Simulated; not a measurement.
## SnS2: response to strain

The parent structure is SnS2 in the CdI2 type structure (space group P-3m1, No. 164; a = 3.6694 Å, c = 5.8062 Å; layered, stacked along the Cartesian z axis). Axes: x lies along a and z along c of the hexagonal cell.

Strains are applied to the cell and any free atomic positions relax; under biaxial strain the out-of-plane vector relaxes too; under stress the whole cell relaxes.

Levels (PAW): PBE-D3(BJ) (420 eV, no spin-orbit coupling); r2SCAN (500 eV, scalar-relativistic without spin-orbit coupling); HSE06 (420 eV, without spin-orbit coupling); PBE+SOC (420 eV, noncollinear with spin-orbit coupling).

Band gaps by level, all at the geometries relaxed with PBE-D3(BJ):

```csv
case,PBE-D3(BJ),r2SCAN,HSE06,PBE+SOC
base,1.27 eV,1.58 eV,2.13 eV,1.27 eV
"biaxial strain −2.63 %, plane normal [001], relaxed out of plane",1.38 eV,1.72 eV,2.20 eV,1.39 eV
"biaxial strain +1.78 %, plane normal [001], relaxed out of plane",1.05 eV,1.34 eV,[?],1.05 eV
"uniaxial stress, 0.5 GPa compression along x",1.28 eV,[?],2.14 eV,1.28 eV
```

Q: Some entries are withheld; estimate them.

A: 
- biaxial strain +1.78 %, plane normal [001], relaxed out of plane, HSE06: 1.90 eV
- uniaxial stress, 0.5 GPa compression along x, r2SCAN: 1.59 eV

Single points use the geometry relaxed with PBE-D3(BJ). The hybrid gap comes from the SCF mesh plus the semilocal run's edge points and a few special points and is an upper bound. Differences between runs with and without spin-orbit coupling are approximate. Beyond what the load breaks, stability against distortions was not tested.
